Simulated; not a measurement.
## Element substitutions in Mg

Consider Mg in the hcp (Mg type) structure (space group P6_3/mmc, No. 194; a = 3.175 Å, c = 5.185 Å).

Each row replaces one element on all its sites; cell and atoms are relaxed.

Calculations: r2SCAN (PAW, without spin-orbit coupling), earlier PAW set.

| case | volume per atom | c/a ratio |
|---|---|---|
| base | 22.63 Å³ | 1.633 |
| Mg → Zr | 23.50 Å³ | 1.587 |
| Mg → Li | ? | ? |
| Mg → Na | 37.77 Å³ | 1.634 |

Question: Complete the table.

Answer: 
- Mg → Li, volume per atom: 20.98 Å³
- Mg → Li, c/a ratio: 1.631

Whether these cells are dynamically stable was not tested. All final runs are without spin polarisation. This is not the structure that Li has at room temperature and ambient pressure. This is not the structure that Na has at room temperature and ambient pressure.
